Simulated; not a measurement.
Consider a (111) superlattice of 4 double layers of MgTe and 5 of HgSe (both in the zinc blende type), in-plane lattice that of MgTe; the cell holds Mg4Te4Hg5Se5 (MgTe held in this type, which need not be the stable form).

These are PBE (plane waves to 420 eV, PAW) values and carry that method's errors. No spin–orbit coupling; with elements this heavy it can move edges by tenths of an eV. Its k-point mesh 9×9×1, Fermi–Dirac width 0.01 eV.

**Question.** Predict its period and gap.

**Answer.** 
```
Property                                                                                 Value
-----------------------------------------------------------------------  ---------------------
period                                                                                 32.47 Å
in-plane lattice vector                                                                4.603 Å
strain of bulk HgSe held on this lattice, in plane and along the normal  +3.99 %, then -2.94 %
PBE gap of the superlattice over the mesh and listed points off it               under 0.05 eV
```
